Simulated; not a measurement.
Consider C (space group P-3m1, No. 164; a cell from a computed database, its experimental status unchecked; an AB-stacked graphene bilayer with vacuum along the Cartesian z axis).

```xyz
4
Lattice="2.4554 0.0000 0.0000 -1.2277 2.1264 0.0000 0.0000 0.0000 24.1253" Properties=species:S:1:pos:R:3 pbc="T T T"
C      0.0000     0.0000    13.7458
C      0.0000     0.0000    10.3795
C      0.0000     1.4176    10.3791
C      1.2277     0.7088    13.7462
```

Cartesian axes are those of the cell as printed.

Method: r2SCAN+rVV10 (plane waves to 500 eV, PAW, no SOC).

Modification: a pure shear with ε_xy = ε_yx = 0.0045, atoms relaxed at fixed cell.

Task: What happens to the energy relative to the base?

Result: The energy increases by 1.0 meV/atom.

The modified cell carries an imposed strain. Whether these cells are dynamically stable was not tested. This is not the structure that C has at room temperature and ambient pressure.

The program is an electronic-structure code.
